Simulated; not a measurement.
## Rh: response to strain

The parent structure is Rh in the fcc (Cu type) structure (space group Fm-3m, No. 225; a = 3.802 Å; relaxed with 0.1 eV smearing). Axes: x, y, z lie along the cube axes.

Strains are applied to the cell and any free atomic positions relax.

Calculations: r2SCAN, without spin-orbit coupling.

Candidates:
(a) uniaxial strain ε_zz = −3.00 %
(b) uniaxial strain ε_zz = −1.00 %
(c) uniaxial strain ε_zz = −2.50 %
(d) uniaxial strain ε_zz = −1.50 %

Notes on the quantities. energy relative to the base: free energy F.

Task: Order them by energy relative to the base, lowest first.

Result: (b) uniaxial strain ε_zz = −1.00 % (+1.9 meV/atom), (d) uniaxial strain ε_zz = −1.50 % (+4.4 meV/atom), (c) uniaxial strain ε_zz = −2.50 % (+13 meV/atom), (a) uniaxial strain ε_zz = −3.00 % (+18 meV/atom)

Whether these cells are dynamically stable was not tested. The final runs are not spin-polarised.
